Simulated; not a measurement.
## A computed series for Li3N: pressure series

The reference is Li3N (space group P6/mmm, No. 191; a = 3.607 Å, c = 3.845 Å).

Cell and atoms are relaxed at each pressure.

All numbers come from Kohn–Sham DFT with the PBEsol functional, run with PAW and 420 eV plane waves, scalar-relativistic without spin-orbit coupling.

| P (GPa) | V (Å³/atom) |
|---|---|
| -2.00 | 11.264 |
| -1.00 | 11.036 |
| 0.29 | 10.773 |
| 0.69 | 10.697 |
| 1.50 | 10.550 |
| 3.00 | 10.302 |
| 5.00 | 10.009 |
| 7.50 | 9.690 |
| 10.00 | 9.411 |

Fit a third-order Birch–Murnaghan equation of state.

Least squares on P(V) = (3B₀/2)[(V₀/V)^(7/3) − (V₀/V)^(5/3)]·[1 + (3/4)(B₀′ − 4)((V₀/V)^(2/3) − 1)] gives V₀ = 10.83 Å³/atom, B₀ = 55 GPa and B₀′ = 3.8.

Load acts through the strain it causes; cell and atoms are relaxed under it. Stability against distortions was not tested. No other phases were tried under pressure.
